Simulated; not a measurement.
Start from BaTiO3 (space group Amm2, No. 38).

```xyz
5
Lattice="3.9709 0.0000 0.0000 0.0000 2.8920 2.9178 0.0000 -2.8920 2.9178" Properties=species:S:1:pos:R:3 pbc="T T T"
Ba     0.0000     0.0000     0.0495
Ti     1.9854     0.0000     3.0624
O      1.9854     1.3968     4.2683
O      1.9854    -1.3968     4.2683
O      0.0000     0.0000     2.8234
```

Cartesian axes are those of the cell as printed.

Method: PBE (PAW; 420 eV plane waves; spin-orbit coupling left out), earlier PAW set.

Before the change:

- Band gap: 2.40 eV
- Hole mass: 0.96 mₑ along a, 1.8 mₑ along b, 2.8 mₑ along c (at T)

One thing is altered: uniaxial strain ε_zz = +0.68 %, all other strain components held at zero; the atoms relax in the strained cell.

### Question
What does the calculation give for the energy relative to the base after the change?

### Answer
The energy is nearly the same.

### Question
Estimate the effect on the band gap.

### Answer
The band gap grows by 0.04 eV, from 2.40 eV to 2.44 eV.

### Question
How does this affect the hole mass?

### Answer
The hole mass goes from 0.96 mₑ along a, 1.8 mₑ along b, 2.8 mₑ along c (at T) to 0.99 mₑ along x, 2.0 mₑ along y, 2.2 mₑ along z (at T).

### Question
How does this affect the stress?

### Answer
The stress (xx, yy, zz, yz, xz, xy; compression positive) comes out as (-0.57, 0.05, -1.03, 0.00, 0.00, 0.00) GPa.

Masses are band curvatures over ±0.01 Å⁻¹ around the edge. Stability against distortions was not tested. The final runs are not spin-polarised. This is not the structure that BaTiO3 has at room temperature and ambient pressure.
